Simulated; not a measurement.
# What electrons 3.0×10^21 cm⁻³ does to SiC

The reference is SiC (space group Pnma, No. 62; a = 5.8141 Å, b = 3.1251 Å, c = 5.1891 Å).

The change: electron doping at 3.0×10^21 cm⁻³ (0.283 per cell), with a uniform compensating background at fixed cell and a 300 K Fermi–Dirac width.

Computed with PBEsol, PAW, 420 eV (spin-orbit coupling left out). k-mesh 8×15×9 (Γ-centred); smearing 0.0259 eV (Fermi–Dirac).

```json
[
 {"quantity": "gap between the host's bands", "base": "2.49 eV", "changed": "2.46 eV", "shift": "-0.03 eV"},
 {"quantity": "gap character", "base": "indirect, Γ → U", "changed": "indirect, Γ → U", "shift": "–"},
 {"quantity": "largest internal atomic displacement", "base": "–", "changed": "0.026 Å", "shift": "–"},
 {"quantity": "Fermi level relative to the doped band's edge (positive inside the band; to 0.05 eV)", "base": "–", "changed": "+0.50 eV", "shift": "–"}
]
```

Charged cell with a jellium background: band edges are those of the host's band count, and energies are not comparable with the neutral cell. Relaxations can't break the symmetry they start with, and stability was not tested. The base is a generated model structure; SiC need not exist in this form. This is not the ambient-pressure structure of SiC.
